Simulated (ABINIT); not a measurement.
Worked example: self-consistent single point of RbCl (Fm-3m, 2 atoms in the cell) in ABINIT.

Computed with PBEsol, PAW (JTH v2.0 PBE PAW, files made for PBE) (plane waves; ABINIT).

```xyz
2
Lattice="0.0000 3.2276 3.2276 3.2276 0.0000 3.2276 3.2276 3.2276 0.0000" Properties=species:S:1:pos:R:3 pbc="T T T"
Rb     0.0000     0.0000     0.0000
Cl     3.2276     3.2276     3.2276
```

Reference input (self-consistent single point, DFT, PBE, plane waves, PAW (JTH v2.0 PBE PAW)): pseudos = [Rb.GGA_PBE-JTH.xml, Cl.GGA_PBE-JTH.xml]; ecut = 707 eV; pawecutdg = 1415 eV; pawxcdev = 0; ixc = 11; occopt = 3; tsmear = 0.00036749 Ha; ngkpt = 9 9 9; nshiftk = 1; shiftk = 0 0 0; potentials = JTH v2.0 PBE PAW; nband = 13. This run's input differs from it in these lines:

```diff
@@ -18,3 +18,3 @@
 pawxcdev 0
-ixc 11
+ixc -116133
 occopt 3
```

Output (repeated stretches shortened):

```
--- !BeginCycle
solver: {iscf: 17, nstep: 50, nline: 4, wfoptalg: 10, }
tolerances: {toldfe: 1.00E-09, }
...

     iter   Etot(hartree)      deltaE(h)  residm     nres2
 ETOT  1  -39.575871824328    -3.958E+01 3.700E-02 2.966E+00
 ETOT  2  -39.602273943369    -2.640E-02 8.887E-03 7.149E-01
 ETOT  3  -39.601774732846     4.992E-04 7.613E-04 2.633E-01
 ETOT  4  -39.601979386027    -2.047E-04 7.957E-04 1.717E-02
 ETOT  5  -39.602146884291    -1.675E-04 4.146E-04 5.421E-04
   [... 2 lines left out ...]
 ETOT  8  -39.602162841700    -4.772E-08 4.707E-05 7.474E-07
 ETOT  9  -39.602162855314    -1.361E-08 3.032E-05 1.141E-07
 ETOT 10  -39.602162855015     2.984E-10 1.142E-05 2.695E-09
 ETOT 11  -39.602162855022    -6.494E-12 8.360E-06 1.384E-09
 At SCF step   11, etot is converged :
  for the second time, diff in etot=  6.494E-12 < toldfe=  1.000E-09

 Cartesian components of stress tensor (hartree/bohr^3)
  sigma(1 1)= -3.11363140E-05  sigma(3 2)=  0.00000000E+00
  sigma(2 2)= -3.11363140E-05  sigma(3 1)=  0.00000000E+00
  sigma(3 3)= -3.11363140E-05  sigma(2 1)=  0.00000000E+00

 ----iterations are completed or convergence reached----

 reduced coordinates (array xred) for    2 atoms
       0.000000000000      0.000000000000      0.000000000000
       0.500000000000      0.500000000000      0.500000000000
 cartesian forces (eV/Angstrom) at end:
    1     -0.00000000000000    -0.00000000000000    -0.00000000000000
    2     -0.00000000000000    -0.00000000000000    -0.00000000000000
 frms,max,avg= 0.0000000E+00 0.0000000E+00   0.000E+00  0.000E+00  0.000E+00 e/A
   [... lines left out ...]
 Fermi (or HOMO) energy (eV) =   1.15869   Average Vxc (eV)=  -7.94936
   [... lines left out ...]
'-kT*entropy'       :  2.50876363294885E-16
total_energy        : -3.96021811574174E+01
total_energy_eV     : -1.07763015316774E+03
...

-Cartesian components of stress tensor (GPa)         [Pressure=  9.1606E-01 GPa]
- sigma(1 1)= -9.16061831E-01  sigma(3 2)=  0.00000000E+00
- sigma(2 2)= -9.16061831E-01  sigma(3 1)=  0.00000000E+00
- sigma(3 3)= -9.16061831E-01  sigma(2 1)=  0.00000000E+00

 Calculation completed.
```

The run converged in 11 iterations. Against the reference run the pressure goes from 2.25 to 0.92 GPa and the gap on the mesh goes from 5.178 to 5.009 eV.

The starting cell comes from a database of computed structures (which also holds hypothetical and non-ambient phases and stackings), without a prior relaxation at this level. Its lattice was rescaled by a random factor within 2.5 % of one. The potentials were made for another functional than the one used.

Cost on one core of a shared machine: roughly 30 s.
